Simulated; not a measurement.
ZnSnP₂ (I-42d), PBEsol, rigid bands run with an electronic-structure code: band gap 0.80 eV, N_c = 5.01e17 cm⁻³ and N_v = 3.32e19 cm⁻³ at 300 K, conductivity masses along x (a = (-2.81, 2.81, 5.64) Å; b = (2.81, -2.81, 5.64) Å; c = (2.81, 2.81, -5.64) Å) of 0.0786 mₑ (electrons) and 0.387 mₑ (holes). Take k_BT = 0.02585 eV.

**Question.** What thermal injection velocity √(2k_BT/πm) limits a ballistic channel along the direction named?

**Answer.** 1.92e7 cm/s for electrons and 8.65e6 cm/s for holes, a ratio of √(m_h/m_e) = 2.22, for dilute carriers.

**Question.** Find the intrinsic carrier density and the intrinsic Fermi level.

**Answer.** n_i = √(N_c N_v) exp(−E_g/2k_BT) = 4.08e18 × exp(−15.47) = 7.8e11 cm⁻³. The level lies (k_BT/2) ln(N_v/N_c) = 54 meV from mid-gap (positive towards the conduction band). Each 0.1 eV added to the gap lowers n_i by a factor of 6.9.

Rigid, parabolic bands with the computed gap; masses take one relaxation time for all states. Spin-orbit coupling is left out; where it splits the top of the valence band, N_v and the p-type Seebeck coefficient come out somewhat high without it.

Computed structure with no diffraction record at hand here (it may be known, metastable or hypothetical): ZnSnP2 (I-42d).
